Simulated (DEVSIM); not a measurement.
System: abrupt CdTe p-n junction, at 300 K.

| layer (left to right) | material | thickness (μm) | Nd (cm⁻³) | Na (cm⁻³) | τn (s) | τp (s) |
|---|---|---|---|---|---|---|
| 1 | CdTe | 0.150 | - | 3.2e17 | 7.9e-10 | 7.9e-10 |
| 2 | CdTe | 15.0 | 1.4e15 | - | 7.9e-10 | 7.9e-10 |

Left contact: ohmic. Right contact: ohmic. Voltage is applied to the left contact. Recombination: SRH at mid-gap, radiative, Auger. Mobility is constant in doping. Where it depends on doping, it is μmin + (μ − μmin)/(1 + (N/Nref)^α).

This is a model device: material constants are rounded textbook-type values typed into the input, and sizes, dopings and lifetimes were drawn at random. Values at 300 K; Nc and Nv go as T^1.5, mobilities as T to minus their exponent, the gap by Varshni's rule with the affinity fixed. The table also holds parameters that only a changed run uses.

```tsv
parameter	CdTe
gap (eV)	1.5
affinity (eV)	4.28
permittivity	10.2
Nc (cm⁻³)	8e17
Nv (cm⁻³)	1.8e19
μn (cm²/Vs)	1000
μp (cm²/Vs)	80
μn,min	100
μp,min	10
Nref,n	1e17
Nref,p	1e17
αn	0.6
αp	0.6
T exponent of μn	1.7
T exponent of μp	1.5
B (cm³/s)	1e-10
Cn (cm⁶/s)	1e-30
Cp (cm⁶/s)	1e-30
Varshni α (eV/K)	0.00031
Varshni β (K)	108
```

Simulated with DEVSIM: 1D drift-diffusion, Boltzmann statistics, complete ionisation; no tunnelling, impact ionisation, image-force lowering or self-heating.

Base results: largest field in the device at zero bias (V/cm) 38000; dark forward voltage at 100 A/cm² (V) 1.783; potential step across the device at zero bias (V) 1.232; dark forward voltage at 1 A/cm² (V) 1.016.

Q: What follows from this one change: thickness of layer 2 15 → 3 μm?

A: largest field in the device at zero bias little changed (38000 V/cm); dark forward voltage at 100 A/cm² 1.783 → 1.250 V; potential step across the device at zero bias little changed (1.232 V); dark forward voltage at 1 A/cm² 1.016 → 1.010 V.

Q: What follows from this one change: doping Na of layer 1 3.2e+17 → 3.2e+18 cm^-3?

A: largest field in the device at zero bias 38000 → 110000 V/cm; dark forward voltage at 100 A/cm² 1.783 → 1.791 V; potential step across the device at zero bias 1.232 → 1.291 V; dark forward voltage at 1 A/cm² little changed (1.018 V).

Q: What follows from this one change: doping-dependent mobility in place of the constant one?

A: largest field in the device at zero bias little changed (38000 V/cm); dark forward voltage at 100 A/cm² 1.783 → 1.832 V; potential step across the device at zero bias little changed (1.232 V); dark forward voltage at 1 A/cm² little changed (1.019 V).
